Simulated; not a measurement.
**Unnamed-code run on HfSi2 (Cmcm, 6 atoms in the cell): self-consistent single point**

Method of the run: PBE (plane waves, PAW; the unnamed code).

Input as run:

Unnamed-code input:
```yaml
# HfSi2
crystal:
  lattice:
    - [1.84417700, -7.37911900, 0.00000000]
    - [1.84417700, 7.37911900, 0.00000000]
    - [0.00000000, 0.00000000, 3.69020400]
  atoms:
    - { symbol: Hf, position: [0.89426000, 0.10574000, 0.25000000] }
    - { symbol: Hf, position: [0.10574000, 0.89426000, 0.75000000] }
    - { symbol: Si, position: [0.25021000, 0.74979000, 0.25000000] }
    - { symbol: Si, position: [0.74979000, 0.25021000, 0.75000000] }
    - { symbol: Si, position: [0.44717000, 0.55283000, 0.75000000] }
    - { symbol: Si, position: [0.55283000, 0.44717000, 0.25000000] }
kpoints:
  mp_grid: { grid: [7, 7, 7] }
hamiltonian:
  xc: pbe
  pseudopotentials: { kind: paw }
scf:
  occupations: { method: gaussian, width: 0.01 Ry }
output:
  forces: true
  eigenvalues: true
  stress: true
```

Output, abridged:

```
WARN basis.ecutwfc = 420 eV, the default
WARN dft: RAYON_NUM_THREADS=1 ignored (pool sized by the plan → 1); use --threads N
basis.fft_grid_basis auto: the FFT boxes are laid along the combinations [[1, 1, 0], [0, 1, 0], [0, 0, 1]] of the cell's own vectors, 3.688, 7.606 and 3.690 Å …
Pseudopotentials: kind: paw
Pseudopotential: Hf, paw, valence charge 26
Pseudopotential: Si, paw, valence charge 4
Crystal: 6 atoms, lattice volume = 100.436 Å³
Basis set: ecut = 420 eV, 1967 PW (Γ), FFT grids on a1+a2, a2, a3, exchange–correlation on 50×108×50 points (8 copies of the dense FFT grid, shifted against one another)
Bands: 41, of which v1, the nominal top of the filled ones, is band 34 counted from 1 (33 counted from 0)
Symmetry: 8 space group operations
Space group: Cmcm (ITA 63), of the structure as read, at distance tolerance 4.6e-5 Å
k-points: 64 of 343
Initial density: superposition of atomic densities (neutral atoms: chi_scale 0, normalization atom), corrected by the library's trained network
Initial wavefunctions: pseudopotential atomic-orbital guess
Eigensolver: davidson
Functional: x = pbe(κ = 0.804, μ = 0.2195149727645171), c = pbe(β = 0.06672455060314922)
SCF iter   1: F=—  HF=-33989.324443 eV  |F-HF|=—  |Δ(HF+E_count)|=         —  Δρ=2.78e-3  dr2=1.84e-2  ethr=1.77e-3  ⟨swp⟩=6.2  Hψ=10103  notcnv=0
all-band conjugate gradients solve this SCF's bands
preconditioner: auto → Kerker (q_TF=auto, 2.557 Å⁻¹)
SCF iter   2: F=—  HF=-33989.324736 eV  |F-HF|=—  |Δ(HF+E_count)|=   2.93e-4  Δρ=1.65e-3  dr2=7.62e-3  ethr=2.71e-5  ⟨swp⟩=1.9  Hψ=3358  notcnv=0
SCF iter   3: F=—  HF=-33989.324574 eV  |F-HF|=—  |Δ(HF+E_count)|=   1.62e-4  Δρ=3.31e-4  dr2=3.06e-4  ethr=1.12e-5  ⟨swp⟩=3.0  Hψ=4317  notcnv=0
SCF iter   4: F=—  HF=-33989.324374 eV  |F-HF|=—  |Δ(HF+E_count)|=   1.99e-4  Δρ=2.63e-4  dr2=1.38e-4  ethr=4.51e-7  ⟨swp⟩=2.0  Hψ=4694  notcnv=0
SCF iter   5: F=—  HF=-33989.324340 eV  |F-HF|=—  |Δ(HF+E_count)|=   3.45e-5  Δρ=9.27e-5  dr2=3.03e-5  ethr=2.04e-7  ⟨swp⟩=2.0  Hψ=4156  notcnv=0
SCF iter   6: F=—  HF=-33989.324310 eV  |F-HF|=—  |Δ(HF+E_count)|=   2.96e-5  Δρ=2.86e-5  dr2=1.91e-6  ethr=4.45e-8  ⟨swp⟩=2.0  Hψ=3013  notcnv=0
SCF iter   7: F=-33989.324310 eV  HF=-33989.324310 eV  |F-HF|=4.17e-8  |Δ(HF+E_count)|=   6.95e-8  Δρ=6.97e-6  dr2=8.76e-8  ethr=1.47e-10  ⟨swp⟩=7.6  Hψ=12663  notcnv=0
SCF 1 converged in 7 iterations: F = -33989.324310 eV  dr2 = 8.76e-8
SCF converged after 7 iterations
Free energy (F): -33989.324310 eV
Harris-Foulkes:  -33989.324310 eV  (|F-HF|=4.17e-8)
Internal energy: -33989.314006 eV  (E = F + TS)
E sigma→0 (E₀):  -33989.319158 eV
Entropy (-TS):   -0.010304 eV (-1.717 meV/atom)
Fermi energy:    15.087946 eV
--- Per-component energies (eV) ---
  E_band       = -48.806925
  E_kinetic    = 1013.028717
  E_local      = -13221.394291  (includes V_loc(G=0)·N_el)
  E_nonlocal   = -2387.294914
  E_hartree    = 6215.283761
  E_xc         = -824.114809
  E_vxc        = -724.314995  (∫ρ·V_xc dr)
  E_paw        = -15904.062931  (= ΣΔE_a)
  E_vpaw       = 2840.616456  (= ΣTr[D̂ρ^β])
  E_aug_tail   = 0.000022  (compensation charges beyond the density's cutoff)
  E_ewald      = -8880.759562
  E_smearing   = -0.010304  (= −TS)
  E_closure    = -0.000000  (closes the sum)
  Σ components = -33989.324310   (vs F -33989.324310, Δ=0.00e0)
--- Forces (eV/Å), atoms counted from 1 ---
  atom   1  Hf    -0.00000000     0.07555507     0.00000000
  atom   2  Hf     0.00000000    -0.07555507     0.00000000
  atom   3  Si     0.00000000     0.01973255     0.00000000
  atom   4  Si    -0.00000000    -0.01973255     0.00000000
  atom   5  Si     0.00000000     0.11388362     0.00000000
  atom   6  Si    -0.00000000    -0.11388362     0.00000000
  max |Σ_I F_I| component: 1.39e-17 eV/Å
--- Stress (GPa, compression-positive) ---
       -2.011735      -0.000000       0.000000
       -0.000000      -2.423165       0.000000
        0.000000       0.000000      -3.028997
  P = ⅓ Tr σ = -2.4880 GPa (-24.880 kbar)
  The stress holds the Pulay correction. Without it, at fixed plane waves, as pw.x and ABINIT print it: P = -2.5219 GPa
--- Band table (eV; the first three rows and the last of 64) ---
  k-point 0: bands = ["-47.0076", "-47.0043", "-15.7955", "-15.7137", "-15.7005", "-15.6937", "-15.6777", "-15.6530", "2.4906", "2.9818", "2.9850", "2.9872", "2.9886", "2.9896", "2.9915", "2.9933", "2.9968", "2.9968", "3.0006", "3.0013", "3.0036", [...]
  k-point 1: bands = ["-47.0070", "-47.0039", "-15.7897", "-15.7111", "-15.7098", "-15.6992", "-15.6842", "-15.6739", "2.7221", "2.9814", "2.9873", "2.9887", "2.9907", "2.9909", "2.9915", "2.9931", "2.9985", "2.9986", "2.9989", "3.0014", "3.0058", [...]
  k-point 2: bands = ["-47.0054", "-47.0033", "-15.7798", "-15.7528", "-15.7152", "-15.7048", "-15.6966", "-15.6937", "2.9611", "2.9795", "2.9859", "2.9875", "2.9889", "2.9906", "2.9935", "2.9977", "2.9999", "3.0015", "3.0033", "3.0034", "3.0047", [...]
  k-point 63: bands = ["-47.0039", "-47.0031", "-15.7915", "-15.7900", "-15.7196", "-15.7068", "-15.6987", "-15.6955", "2.9727", "2.9770", "2.9843", "2.9844", "2.9894", "2.9908", "2.9933", "2.9956", "3.0010", "3.0019", "3.0033", "3.0060", "3.0076", [...]
```

The run converged in 7 iterations.

The starting cell comes from a database of computed structures (which also holds hypothetical and non-ambient phases and stackings), without a prior relaxation at this level. Its lattice was rescaled by a random factor within 2.5 % of one. Spin-orbit coupling is off. The unnamed code's pressure includes its estimate of the finite-basis (Pulay) stress.
